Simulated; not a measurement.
A 65-atom cell of Cl interstitial in zinc-blende ZnSe, charge −1, off equilibrium (a step of a relaxation). Method: PBE, PAW (plane waves to 420 eV). 2×2×2 shifted k-points, no spin polarisation. The relaxation began from host sites, with small random moves. Other starts of this defect can end lower.

```
65
Lattice="11.469 0.000 0.000 0.000 0.000 -11.469 0.000 11.469 0.000" Properties=species:S:1:pos:R:3 pbc="T T T"
Zn    -0.001     0.000    -0.009
Zn    -0.001     2.861    -2.861
Zn     2.861     2.873     0.000
Zn     2.872     0.007    -2.863
Se     1.433     4.292    -1.433
Se     1.427     1.427    -4.300
Se     4.295     1.427    -1.435
Se     4.306     4.266    -4.349
Zn    -0.008     5.731    -0.002
Zn     0.004     8.600    -2.860
Zn     2.864     8.597     0.007
Zn     2.864     5.743    -2.867
Se     1.438    10.028    -1.437
Se     1.431     7.169    -4.293
Se     4.295     7.173    -1.439
Se     4.303    10.044    -4.301
Zn     0.005     0.005    -5.729
Zn    -0.005     2.860    -8.601
Zn     2.880     2.809    -5.724
Zn     2.870    -0.001    -8.610
Se     1.427     4.303    -7.174
Se     1.439     1.435   -10.028
Se     4.292     1.395    -7.213
Se     4.305     4.296   -10.029
Zn     0.007     5.736    -5.739
Zn     0.006     8.605    -8.596
Zn     2.872     8.610    -5.734
Zn     2.863     5.739    -8.595
Se     1.442    10.037    -7.169
Se     1.425     7.165   -10.037
Se     4.309     7.170    -7.165
Se     4.309    10.037   -10.031
Zn     5.727     0.004    -0.004
Zn     5.686     2.877    -2.902
Zn     8.600     2.868     0.009
Zn     8.599     0.009    -2.867
Se     7.168     4.303    -1.442
Se     7.188     1.438    -4.244
Se    10.036     1.434    -1.425
Se    10.031     4.299    -4.293
Zn     5.735     5.742    -0.005
Zn     5.742     8.597    -2.866
Zn     8.606     8.598     0.007
Zn     8.598     5.743    -2.867
Se     7.167    10.027    -1.437
Se     7.163     7.173    -4.306
Se    10.042     7.171    -1.428
Se    10.039    10.043    -4.303
Zn     5.685     0.034    -5.742
Zn     5.790     2.884    -8.617
Zn     8.609     2.838    -5.786
Zn     8.595    -0.005    -8.603
Se     7.225     4.316    -7.157
Se     7.163     1.429   -10.040
Se    10.028     1.429    -7.170
Se    10.036     4.303   -10.044
Zn     5.771     5.767    -5.769
Zn     5.730     8.596    -8.607
Zn     8.594     8.604    -5.731
Zn     8.606     5.729    -8.608
Se     7.174    10.042    -7.170
Se     7.163     7.175   -10.033
Se    10.032     7.176    -7.169
Se    10.033    10.027   -10.038
Cl     5.785     2.885    -5.762
```

Q: Which atoms (counted from 1) feel the largest forces, and how much energy is released by the end of this relaxation?

A: 
| atom | Fx | Fy | Fz | size (eV/Å) |
|---|---|---|---|---|
| Se8 | -2.07 | 2.34 | 2.02 | 3.72 |
| Se53 | 1.74 | 2.03 | -2.18 | 3.46 |
| Se38 | 1.57 | -1.78 | 1.39 | 2.75 |
| Se23 | -1.57 | -1.23 | -1.54 | 2.52 |
| Cl65 | -0.14 | -0.70 | -0.27 | 0.76 |
| Zn12 | 0.33 | -0.43 | -0.36 | 0.65 |
Relaxation lowers the energy by 3.10 eV.
